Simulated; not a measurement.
A set of cells, compared by their band gap.

Cell A: BaS (rock salt, Fm-3m), 2 atoms in the cell, k-point mesh 10×10×10 on the run's own vectors.
```
CELL_PARAMETERS angstrom
      0.00000     3.21426     3.21426
      3.21426     0.00000     3.21426
      3.21426     3.21426     0.00000
ATOMIC_POSITIONS crystal
  Ba 0.00000 0.00000 0.00000
  S  0.50000 0.50000 0.50000
```

Cell B: LaS (rock salt, Fm-3m), 2 atoms in the cell, k-point mesh 10×10×10 on the run's own vectors.
```
LaS
1.0
    0.00000     2.94160     2.94160
    2.94160     0.00000     2.94160
    2.94160     2.94160     0.00000
La S
1 1
Cartesian
  0.00000   0.00000   0.00000
  2.94160   2.94160   2.94160
```

All numbers come from an electronic-structure code, plane waves with PAW, the program's default PAW set, cutoff 500 eV. The structures are at rest with PBE; other levels are single points on them. Neutral cells; Fermi-Dirac smearing of at most 0.05 eV in the solids, energies taken to zero width. The lattices are those relaxed with PBE, so at other levels the solids can be strained. The runs are scalar-relativistic, without spin-orbit coupling. A dispersion term ran beside these levels; it doesn't touch the electrons. Gaps are highest filled to lowest empty Kohn-Sham level on the run's k-point mesh, states of defects and surfaces included; edges off the mesh make the true gap smaller, and under 0.08 eV counts as none; a gap is called direct where the least direct separation is within 0.02 eV of it.

Task: What does r2SCAN give for the band gap of each cell (eV)?

Result: 
```tsv
system	r2SCAN
A	2.58 (indirect)
B	none
```

With r2SCAN the value of A exceeds that of B by 2.58 eV.
